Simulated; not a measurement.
## The (110) surface of RuAl in its 1x1 cell (cut with top plane Al + Ru, bottom plane Al + Ru), outermost plane spacing 2.12 Å in the ideal cut

These are PBE (plane waves to 420 eV, PAW) values and carry that method's errors.

Slab: 16 atoms, Al8Ru8, 14.9 Å thick at the start; k 12x9x1, smearing 0.1 eV, dipole-corrected; all atoms relaxed; held to the start's symmetry, so lower structures may exist; no spin, no spin-orbit, no U.

```yaml
surface energy (mean of both faces): 2.24 J/m^2
surface_energy_before_relaxation: 2.24 J/m²
work_function_of_the_top_face: 4.72 eV
energy_released_by_relaxation: 0.005 eV
cost: around 6 core-minutes (rough)
```
